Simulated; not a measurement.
Start of a relaxation of GaN-ML on WSe2 (WSe2 trigonal-prismatic (1H); GaN-ML a predicted or substrate-bound sheet, here free; layers strained to one cell):

```
CELL_PARAMETERS angstrom
      3.28548     0.00000     0.00000
     -1.64274     2.84531     0.00000
      0.00000     0.00000    24.71000
ATOMIC_POSITIONS crystal
  Se 0.66667 0.33333 0.36423
  W  0.33333 0.66667 0.43221
  Se 0.66667 0.33333 0.50020
  Ga 0.33333 0.66667 0.63577
  N  0.66667 0.33333 0.63577
```

The numbers are results of PBE+D3(BJ) (plane waves to 420 eV, PAW), not measurements. Scalar-relativistic, without spin–orbit coupling. Its k-point mesh 12×12×1, Fermi–Dirac width 0.01 eV. A dipole correction is on.

Held fixed: the whole cell; free forces relaxed under 0.012 eV/Å.

### Question
What does it relax into, and how much energy is released?

### Answer
The energy falls by 0.016 eV, and the end has space group P3m1, which the start had and the run cannot lower; the largest move of an atom within the cell is 0.164 Å (N5).

```
CELL_PARAMETERS angstrom
      3.28548     0.00000     0.00000
     -1.64274     2.84531     0.00000
      0.00000     0.00000    24.71000
ATOMIC_POSITIONS crystal
  Se 0.66667 0.33333 0.35979
  W  0.33333 0.66667 0.42796
  Se 0.66667 0.33333 0.49614
  Ga 0.33333 0.66667 0.64189
  N  0.66667 0.33333 0.64241
```
